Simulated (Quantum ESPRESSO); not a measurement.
Checking a run of Quantum ESPRESSO on SiS2 (Ibam, 6 atoms in the cell). The aim is a self-consistent single point with DFT, PBE, plane waves, PseudoDojo stringent norm-conserving (PBE) pseudopotentials.

Cell that was meant: a = 6.1824 Å, b = 6.1824 Å, c = 6.1824 Å, α = 126.51°, β = 78.94°, γ = 126.64°.

Part of the input:

```fortran
ATOMIC_SPECIES
S     32.0600  S.upf
Si    28.0850  Si.upf
ATOMIC_POSITIONS angstrom
S     0.1181988340    0.2088016475    0.3269989200
S     0.8818021940    0.7911993675    0.6729995600
S     0.6181993480    0.2911988600    0.9094009440
S     0.3817988980    0.7087973825    0.0906003120
Si    0.7499993800    0.7499983750    0.0000000000
Si    0.2499988660    0.2499978675    0.0000027760
K_POINTS automatic
6 6 6  0 0 0
CELL_PARAMETERS angstrom
```

Log, with long lists cut:

```
     G-vector sticks info
     --------------------
     sticks:   dense  smooth     PW     G-vecs:    dense   smooth      PW
   [... lines left out ...]
                       cart. coord. in units 2pi/alat
        k(    1) = (   0.0000000   0.0000000   0.0000000), wk =   0.0092593
        k(    2) = (   0.1851914   0.1079524   0.0000000), wk =   0.0185185
        k(    3) = (   0.3703829   0.2159047   0.0000000), wk =   0.0185185
   [... 109 lines left out ...]

     Dense  grid:    62433 G-vectors     FFT dimensions: (  60,  60,  60)

     Initial potential from superposition of free atoms

     starting charge      31.9986, renormalised to      32.0000
     Self-consistent Calculation

     iteration #  1     ecut=    60.00 Ry     beta= 0.30

---- Real-time Memory Report at c_bands before calling an iterative solver
           351 MiB given to the printing process from OS
           324 MiB allocation reported by mallinfo(arena+hblkhd)
------------------

     total energy              =     111.78664099 Ry
     estimated scf accuracy    <     160.70984524 Ry

     iteration #  2     ecut=    60.00 Ry     beta= 0.30

---- Real-time Memory Report at c_bands before calling an iterative solver
   [... lines left out ...]

     total energy              =      91.96634399 Ry
     estimated scf accuracy    <          2.2E-10 Ry

     iteration # 18     ecut=    60.00 Ry     beta= 0.30

---- Real-time Memory Report at c_bands before calling an iterative solver
           398 MiB given to the printing process from OS
           355 MiB allocation reported by mallinfo(arena+hblkhd)
------------------
     Minimization algorithm failed to find Fermi energy: reverting to bisection
     Possible cause: smearing is larger than the electronic band-gap.
     End of self-consistent calculation

     the Fermi energy is     3.5238 ev

!    total energy              =      91.96634398 Ry
     estimated scf accuracy    <          3.3E-11 Ry
     smearing contrib. (-TS)   =       0.00272126 Ry
     internal energy E=F+TS    =      91.96362273 Ry

     convergence has been achieved in  18 iterations

     Forces acting on atoms (cartesian axes, Ry/au):

     atom    1 type  1   force =   -70.09672523  -50.15964818   78.65931322
     atom    2 type  1   force =    40.37556486   41.08136820   22.10307587
     atom    3 type  1   force =     0.57589722  -35.24943086   45.64670498
     atom    4 type  1   force =   -62.37681188   65.08497990  -12.94960399
   [... lines left out ...]

     Total force =   222.039363     Total SCF correction =     0.000016

          total   stress  (Ry/bohr**3)                   (kbar)     P=    19911.96
   0.13220270   0.07479309  -0.00165938        19447.69    11002.44     -244.10
   0.07479309   0.12072352  -0.02847023        11002.44    17759.04    -4188.11
  -0.00165938  -0.02847023   0.15315002         -244.10    -4188.11    22529.15

   JOB DONE.
```

Q: Is this run sound? If not, what is wrong?

A: The run is not sound. The fault is this: crystal numbers under an angstrom card. Numbers meant as fractions of the cell vectors were read as lengths, or the reverse, so the atoms sit in the wrong places. To fix it, make label and numbers agree, by changing either. The run converged in 18 iterations without an error; against the sound input the free energy goes up by 447 eV/atom, the pressure goes from 2.38 to 1991 GPa, the largest force goes from 0.290 to 3000 eV/Å and no clean gap remains on the mesh (levels overlap or are partly filled), against 2.82 eV before. The full log also holds: “WARNING: integrated charge=    32.00086177, expected=    32.00000000” and “WARNING: integrated charge=    32.00050882, expected=    32.00000000”.

The sound input it was made from differs as follows (other fixes are possible):
```diff
-ATOMIC_POSITIONS angstrom
-S     0.1181988340    0.2088016475    0.3269989200
-S     0.8818021940    0.7911993675    0.6729995600
-S     0.6181993480    0.2911988600    0.9094009440
-S     0.3817988980    0.7087973825    0.0906003120
-Si    0.7499993800    0.7499983750    0.0000000000
-Si    0.2499988660    0.2499978675    0.0000027760
+ATOMIC_POSITIONS crystal
+S     0.1182000000    0.2088000000    0.3270000000
+S     0.8818000000    0.7912000000    0.6730000000
+S     0.6182000000    0.2912000000    0.9094000000
+S     0.3818000000    0.7088000000    0.0906000000
+Si    0.7500000000    0.7500000000    0.0000000000
+Si    0.2500000000    0.2500000000    0.0000000000
```

With that input, the run converged in 14 iterations: free energy E − TS -1431.8802 eV; top of the valence band (on the code's own zero) 2.96 eV; gap on the k-point mesh 2.82 eV; pressure 2.38 GPa; largest force (vector length) 0.290 eV/Å (DFT, PBE, plane waves, PseudoDojo stringent norm-conserving (PBE) pseudopotentials).

On the sound input: the starting cell comes from a database of published, mostly measured structures (it also holds non-ambient and calculated ones), without a prior relaxation at this level.
